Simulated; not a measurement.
Start from MgSe in the rock salt structure (space group Fm-3m, No. 225; a = 5.508 Å). Axes: x, y, z lie along the cube axes.

Level of theory: PBE (plane waves to 420 eV, PAW, without spin-orbit coupling).

Base values:

| Property | Result |
|---|---|
| Valence-band top at Γ | 0.00, 0.00, 0.00 eV |

The change: tensile biaxial strain of 1.25 % in the plane normal to [111], as in epitaxy on a mismatched substrate; the out-of-plane cell vector and the atoms relax.

### Question
What does the calculation give for the valence-band top at Γ after the change?

### Answer
The valence-band top at Γ (three highest levels, from the VBM) becomes 0.00, -0.17, -0.17 eV (base: 0.00, 0.00, 0.00 eV).

### Question
What happens to the hole mass?

### Answer
The hole mass is 0.13 mₑ out of plane, 1.9 mₑ in plane (at Γ).

The levels and masses belong to the bands next to the band gap. Effective masses come from finite differences of ±0.01 Å⁻¹. No phonon test of stability was made.

The program is an electronic-structure code.
